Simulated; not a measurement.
The reference is CdTe in the zinc blende structure (space group F-43m, No. 216; a = 6.558 Å).

The other end (x = 1) is CdI in the zinc blende structure (space group F-43m, No. 216; a hypothetical phase, not in the database extracts checked): 47.40 Å³/atom, gap zero; this end may not be an ambient phase.

The values are results of r2SCAN, no SOC, not measurements.

The change: a fraction x = 0.5 of the Te sites is given to I, ordered in a cell of 8 atoms (starting symmetry Pmn2_1) and fully relaxed.

Tabulated Pauling electronegativity and covalent radius: Te 2.10, 1.38 Å; I 2.66, 1.39 Å.

Starting cell:

```
CELL_PARAMETERS angstrom
      0.00000    -3.45736    -3.45736
     -6.91472     0.00000     0.00000
      0.00000     6.91472    -6.91472
ATOMIC_POSITIONS crystal
  I  0.50000 0.25000 0.00000
  Te 0.00000 0.75000 0.75000
  Te 0.50000 0.25000 0.50000
  I  0.00000 0.75000 0.25000
  Cd 0.00000 0.00000 0.00000
  Cd 0.50000 0.50000 0.75000
  Cd 0.00000 0.00000 0.50000
  Cd 0.50000 0.50000 0.25000
```

### Question
Estimate the effect on the deviation of the volume from the linear and mean first-shell distances.

### Answer
The deviation of the volume from the linear (Vegard-type) interpolation is -6.9 %; the mean first-shell distances is Te–Cd 2.875 Å (end compound 2.840 Å), I–Cd 3.110 Å (end compound 3.134 Å).

These are small ordered cells, not random alloys; other orderings at the same x differ. With Te present, leaving out spin-orbit coupling can change the band edges. No phonon test of stability was made. All final runs are without spin polarisation. An odd electron count without spin: CdI.
